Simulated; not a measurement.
**Cost and accuracy: interaction energy of the frozen layers of BP-ML on BP-ML (BP-ML is planar boron phosphide; facing B atop P and P atop B, held by symmetry; BP-ML a predicted or substrate-bound sheet, here free), by k-point mesh**

Single points on one relaxed geometry. Cost is the processor time of all runs that the value needs, as a ratio to the cheapest row; the runs were made on one class of machine, shared with other work, so the ratios are rough and given to one figure. Meshes are listed for each cell used.

Calculation: PBE+D3(BJ) (plane waves to 420 eV, PAW). No spin–orbit coupling. A dipole correction is on.

```tsv
setting	relative cost	interaction energy of the frozen layers (meV/Å²)
3×3×1	1	-25.80
4×4×1	1	-12.79
6×6×1	1	-15.81
9×9×1	2	-14.38
12×12×1	3	-14.04
18×18×1	5	-13.95
24×24×1	9	-13.94
```

The reference row is 24×24×1. Every row stays within 0.20 meV/Å² of the reference from 12×12×1 on (miss -0.10 meV/Å²), at a relative cost of 3 against 9.
